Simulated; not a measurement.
For GeS₂ (I-42d, No. 122, 6 atoms in the cell; start COD 1528803), PBE-D3(BJ) (plane waves, PAW) gives:

| Property | Value |
|---|---|
| lattice parameter a | 5.455 Å |
| c axis length | 9.287 Å |
| cohesive energy | 3.85 eV/atom |

Question: What does r²SCAN (PAW) give for the same quantities?

Answer: 
- lattice constant a: 5.678 Å (grows by 4.1 %)
- lattice parameter c: 9.018 Å (decreases by 2.9 %)
- cohesive energy: 3.66 eV/atom (drops by 0.19 eV/atom)

Changes are worked out from the printed values.

Unless a cell is named, each level is at its own relaxed cell (PBE-D3(BJ) 23.03, r²SCAN 24.23 Å³/atom).

Caveats: the relaxation could not lower the start's symmetry, so the cell can be a saddle point above a distorted one (PBE-D3(BJ), r²SCAN). The program's density-functional and Hartree–Fock values are scalar-relativistic unless marked +SOC, with PAW data made under PBE.

The program is a code for electronic structure.
